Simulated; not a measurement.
Cell of (AlAs)8/(GaP)4 zinc blende (111) superlattice on GaAs, relaxed at this level with a, b, angles of the cell held:

```yaml
crystal:
  lattice:
    - [4.06308, 0.00000, 0.00000]
    - [-2.03154, 3.51873, 0.00000]
    - [0.00000, 0.00000, 38.92404]
  atoms:
    - { symbol: Al, position: [0.00000, 0.00000, 0.00087] }
    - { symbol: As, position: [0.00000, 0.00000, 0.06463] }
    - { symbol: Al, position: [0.33333, 0.66667, 0.08577] }
    - { symbol: As, position: [0.33333, 0.66667, 0.14948] }
    - { symbol: Al, position: [0.66667, 0.33333, 0.17062] }
    - { symbol: As, position: [0.66667, 0.33333, 0.23433] }
    - { symbol: Al, position: [0.00000, 0.00000, 0.25546] }
    - { symbol: As, position: [0.00000, 0.00000, 0.31917] }
    - { symbol: Al, position: [0.33333, 0.66667, 0.34028] }
    - { symbol: As, position: [0.33333, 0.66667, 0.40399] }
    - { symbol: Al, position: [0.66667, 0.33333, 0.42510] }
    - { symbol: As, position: [0.66667, 0.33333, 0.48880] }
    - { symbol: Al, position: [0.00000, 0.00000, 0.50990] }
    - { symbol: As, position: [0.00000, 0.00000, 0.57362] }
    - { symbol: Al, position: [0.33333, 0.66667, 0.59467] }
    - { symbol: As, position: [0.33333, 0.66667, 0.65831] }
    - { symbol: Ga, position: [0.66667, 0.33333, 0.67980] }
    - { symbol: P, position: [0.66667, 0.33333, 0.74111] }
    - { symbol: Ga, position: [0.00000, 0.00000, 0.76003] }
    - { symbol: P, position: [0.00000, 0.00000, 0.82148] }
    - { symbol: Ga, position: [0.33333, 0.66667, 0.84037] }
    - { symbol: P, position: [0.33333, 0.66667, 0.90179] }
    - { symbol: Ga, position: [0.66667, 0.33333, 0.92077] }
    - { symbol: P, position: [0.66667, 0.33333, 0.98244] }
```

Computed with PBE (plane waves to 420 eV, PAW). Spin–orbit coupling is left out. Its k-point mesh 9×9×1, Fermi–Dirac width 0.01 eV.

### Question
Give the plane-averaged electrostatic potential energy of an electron along the normal (the smooth PAW potential), about its mean over the cell.

### Answer
(z (Å), V (eV)): (0.000, -3.11); (0.721, 1.54); (1.297, 4.44); (2.018, 0.77); (2.595, -1.17); (3.316, -2.51); (3.892, 0.66); (4.613, 4.46); (5.190, 1.37); (5.911, -1.26); (6.632, -2.41); (7.208, 0.75); (7.929, 4.47); (8.506, 1.31); (9.226, -1.35); (9.803, -3.19); (10.524, 0.85); (11.245, 4.48); (11.821, 1.25); (12.542, -1.45); (13.119, -3.11); (13.840, 0.96); (14.416, 4.40); (15.137, 1.18); (15.714, -0.50); (16.435, -3.02); (17.155, 1.08); (17.732, 4.44); (18.453, 1.13); (19.030, -0.58); (19.750, -2.93); (20.327, 0.28); (21.048, 4.48); (21.624, 1.94); (22.345, -0.67); (23.066, -2.82); (23.643, 0.41); (24.364, 4.54); (24.940, 1.89); (25.661, -0.60); (26.238, -4.16); (26.959, 0.36); (27.535, 4.38); (28.256, 0.68); (28.977, -7.66); (29.553, -3.72); (30.274, 1.81); (30.851, 4.51); (31.572, -2.23); (32.148, -7.77); (32.869, -2.20); (33.590, 3.32); (34.167, 3.97); (34.887, -4.90); (35.464, -7.16); (36.185, -0.99); (36.762, 3.52); (37.482, 2.54); (38.059, -5.59); (38.780, -4.74)
